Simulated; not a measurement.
NH3 on the 1x1 (100) surface of fcc Cu, one in a 2x2 cell, energies for each (26.4 Å²). Energies are against NH3(g), without zero-point or thermal terms; each row is named by its start.

Computed with PBE (plane waves to 420 eV, PAW).

Q: Which site binds most strongly?
A) top Cu
B) bridge Cu-Cu (span 2.6 Å)

A: A, top Cu. Adsorption energies: top Cu -0.38 eV; bridge Cu-Cu (span 2.6 Å) -0.10 eV.
